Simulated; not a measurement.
Functionals compared on N on the 1x1 (111) surface of fcc Pt, one in a 2x2 cell, started at the site 'bridge Pt-Pt (span 2.8 Å)', in the program (plane waves, PAW). The structure was relaxed with PBE; the other rows are single points on it, each with its references at the same level. Cutoff 420 eV (500 eV for r2SCAN).

Slab: 17 atoms, 6.9 Å thick at the start under the adsorbate (thin: gaps and levels are the slab's own); k 6x6x1, smearing 0.1 eV, dipole-corrected; 8 atoms held, the rest relaxed; held to the start's symmetry, so lower structures may exist; no spin, no spin-orbit, no U, no dispersion correction. At the end it is bonded to 3 Pt. In PBE it is, or lies within 0.03 eV of, the lowest of the starts that converged. These notes are the PBE run's. Adsorption energies are against ½ N2(g). A negative adsorption energy means that the adsorbate is more stable on the surface than in its reference.

| functional | adsorption energy (eV) | work function of the top face (eV) | change of the work function (eV) | rough cost of the single point |
|---|---|---|---|---|
| PBE | 0.41 | 5.77 | 0.09 | – |
| RPBE | ___ | ___ | ___ | around 90 core-seconds (rough) |
| r2SCAN | 0.25 | 5.89 | 0.14 | around 3 core-minutes (rough) |

Task: Fill in the missing entries.

Result: 
- RPBE, adsorption energy (eV): 0.68
- RPBE, work function of the top face (eV): 5.62
- RPBE, change of the work function (eV): 0.10

The program is a quantum-chemistry and plane-wave code.
